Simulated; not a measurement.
Bond-angle distributions (per cent of the angles at each element, bins of 10°) of a relaxed model of amorphous Al$_{30}$O$_{33}$N$_{8}$ at 2.86 g/cm³. All values below come from PBE, scalar-relativistic without spin-orbit coupling (plane waves to 420 eV, PAW).

It comes from a melt-quench run on a machine-learned potential (CHGNet), relaxed afterwards by DFT. O and N atoms were pushed apart under 1.9 Å during the dynamics, to hinder bonds among them. The hot cell started wider than the set density and was brought back towards it in steps. It is the lowest in DFT energy of 2 quenches. It is a model cell: composition and starting density were chosen by hand, and all elements were melted together. No dispersion term was used. A short ab initio anneal came between quench and relaxation. Its density started from a set value of 2.86 and ended at 2.86 g/cm³. Cooling (nominally 150 K/ps over its main leg) ran many orders faster than in experiment, which tends to leave more defects and strain. One small periodic cell is one sample of the glass; other quenches scatter about these values. The volume was held where the preparation left it, at a PBE pressure of 3.9 GPa. Stress components on the final sampling reach 7.7 GPa. Cycles of charging lowered its energy after that relaxation.

Cut-offs for bonds: Al-Al 2.66 Å, Al-O 2.24 Å, Al-N 2.32 Å, O-O 1.58 Å, O-N 1.64 Å, N-N 1.70 Å. Two cations that share two anions don't count as bonded, nor two that share one unless they lie closer than Al-Al 2.59 Å.

```json
[
 {"angle (°)": "50-60", "at Al": "0", "at O": "0", "at N": "0"},
 {"angle (°)": "60-70", "at Al": "0", "at O": "0", "at N": "0"},
 {"angle (°)": "70-80", "at Al": "3", "at O": "0", "at N": "0"},
 {"angle (°)": "80-90", "at Al": "13", "at O": "5", "at N": "19"},
 {"angle (°)": "90-100", "at Al": "16", "at O": "20", "at N": "14"},
 {"angle (°)": "100-110", "at Al": "27", "at O": "12", "at N": "12"},
 {"angle (°)": "110-120", "at Al": "19", "at O": "18", "at N": "19"},
 {"angle (°)": "120-130", "at Al": "12", "at O": "18", "at N": "24"},
 {"angle (°)": "130-140", "at Al": "1", "at O": "16", "at N": "7"},
 {"angle (°)": "140-150", "at Al": "4", "at O": "7", "at N": "5"},
 {"angle (°)": "150-160", "at Al": "1", "at O": "2", "at N": "0"},
 {"angle (°)": "160-170", "at Al": "1", "at O": "1", "at N": "0"},
 {"angle (°)": "170-180", "at Al": "0", "at O": "1", "at N": "0"}
]
```

They go with these counts of neighbours within the cut-offs, cation contacts included: Al mean 4.2, most often 4; O mean 2.9, most often 3; N mean 3.8, most often 4.
